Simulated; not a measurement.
# silicon: the defect Si vacancy + Si interstitial (second shell)

Level of theory: PBE, PAW (plane waves to 420 eV). The supercell holds 64 host sites (2×2×2 repeats of the unit cell), with a 2×2×2 shifted k-point sampling for the final energies. Sites at the start: the Si site; void 4.54 Å away. Finite-size correction: monopole term and site-potential alignment. Dielectric constants: PBE linear response of the host. Host gap at this level: 0.61 eV. These values are not converged in cell size to better than tenths of an eV. The semilocal functional narrows the gap, so deep levels can fall outside it. Spin–orbit coupling is left out. Each state is the lowest found from its start.

Formation energies E_f are given with the Fermi level at the valence-band maximum. No atoms are exchanged, so E_f doesn't depend on chemical potentials.

On relaxation the parts recombined: the neutral cell returned to the perfect crystal (formation energy 0.000 eV). One start was tried.
